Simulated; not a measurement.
ZnO (P6_3mc), PBE with spin-orbit coupling, rigid bands: Condition of this run: uniaxial stress along c of 4.4 GPa (compression positive) (the target of the relaxation). band gap 0.86 eV, N_c = 1.69e18 cm⁻³ and N_v = 6.90e19 cm⁻³ at 300 K, conductivity masses along y (a = (3.27, 0.00, 0.00) Å; b = (-1.63, 2.83, 0.00) Å; c = (0.00, 0.00, 5.03) Å) of 0.169 mₑ (electrons) and 1.63 mₑ (holes). Take k_BT = 0.02585 eV.

### Question
A film of it is 5 nm thick, with its normal along the direction named. Estimate the confinement energies in an infinite well.

### Answer
ħ²π²/(2m t²) = 0.376 eV·nm²/(m/mₑ × t²) gives 89.0 meV for electrons and 9.23 meV for holes, so the gap would widen to about 0.96 eV. Finite barriers and nonparabolic bands lower this, and with several valleys or bands the heaviest mass along the normal sets the lowest level, not this average.

### Question
What built-in voltage has an abrupt junction with N_A = 1e17 and N_D = 1e17 cm⁻³, all dopants ionised?

### Answer
V_bi = E_g/e − (k_BT/e) ln(N_c N_v/(N_A N_D)) = 0.86 − 0.02585 × 9.36 = 0.62 V. It follows the computed gap one for one.

### Question
Find the intrinsic carrier density and the intrinsic Fermi level.

### Answer
n_i = √(N_c N_v) exp(−E_g/2k_BT) = 1.08e19 × exp(−16.63) = 6.5e11 cm⁻³. The level lies (k_BT/2) ln(N_v/N_c) = 48 meV from mid-gap (positive towards the conduction band). Each 0.1 eV added to the gap lowers n_i by a factor of 6.9.

Rigid, parabolic bands with the computed gap; masses take one relaxation time for all states. Geometry: cell and atoms relaxed with PBEsol.
